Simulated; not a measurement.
The reference is Si3N4 in a hypothetical cubic structure with four-coordinated Si (space group I-43d, No. 220), not the known α, β or spinel-type γ phase.

```xyz
14
Lattice="-3.2274 3.2274 3.2274 3.2274 -3.2274 3.2274 3.2274 3.2274 -3.2274" Properties=species:S:1:pos:R:3 pbc="T T T"
N      1.8121     1.8121     1.8121
N      0.1984    -0.1984     3.0289
N      1.4152     4.6426    -1.4152
N      3.0289     0.1984    -0.1984
N     -1.4152     1.4152     4.6426
N      0.1984     0.1984     0.1984
N      4.6426    -1.4152     1.4152
N     -0.1984     3.0289     0.1984
Si     2.4205     3.2274    -1.6137
Si    -1.6137     2.4205     3.2274
Si     0.8068     3.2274     1.6137
Si     1.6137     0.8068     3.2274
Si     3.2274    -1.6137     2.4205
Si     3.2274     1.6137     0.8068
```

Cartesian axes are those of the cell as printed.

Method: PBEsol (PAW, no SOC).

Before the change:

- Shortest interatomic distance: 174.7 pm
- Pressure: 0.00 GPa

Modification: uniaxial strain ε_yy = +2.11 %, all other strain components held at zero, atoms relaxed at fixed cell.

### Question
Predict the new shortest interatomic distance, pressure and energy relative to the base.

### Answer
The shortest interatomic distance grows by 0.94 pm, from 174.7 pm to 175.7 pm; the pressure (mean of the normal stresses, compression positive) goes from zero to -5.30 GPa; the energy rises by 4.9 meV/atom.

Stability against distortions was not tested.
